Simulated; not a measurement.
KF: response to strain

Base system: KF in the rock salt structure (space group Fm-3m, No. 225; a = 5.421 Å). Axes: x, y, z lie along the cube axes.

Strains are applied to the cell and any free atomic positions relax.

Computed with PBE/PAW, no spin-orbit coupling.

Notes on the quantities. energy relative to the base: free energy F.

```csv
case,band gap,volume per atom,energy relative to the base
base,5.96 eV,19.91 Å³,0 meV/atom
tensor shear ε_xy = +1.14 %,5.95 eV,19.91 Å³,?
tensor shear ε_xy = +2.00 %,5.94 eV,19.90 Å³,?
tensor shear ε_xy = +0.29 %,5.96 eV,19.91 Å³,0.0 meV/atom
tensor shear ε_xy = +1.43 %,5.94 eV,19.91 Å³,?
tensor shear ε_xy = +0.57 %,5.95 eV,19.91 Å³,+0.1 meV/atom
tensor shear ε_xy = +0.86 %,5.95 eV,19.91 Å³,+0.2 meV/atom
tensor shear ε_xy = +1.71 %,5.94 eV,19.90 Å³,?
```

Task: Some entries are withheld; estimate them.

Result: 
- tensor shear ε_xy = +1.14 %, energy relative to the base: +0.4 meV/atom
- tensor shear ε_xy = +2.00 %, energy relative to the base: +1.4 meV/atom
- tensor shear ε_xy = +1.43 %, energy relative to the base: +0.7 meV/atom
- tensor shear ε_xy = +1.71 %, energy relative to the base: +1.0 meV/atom

Semilocal Kohn–Sham gaps tend to fall short of experiment. No phonon test of stability was made.
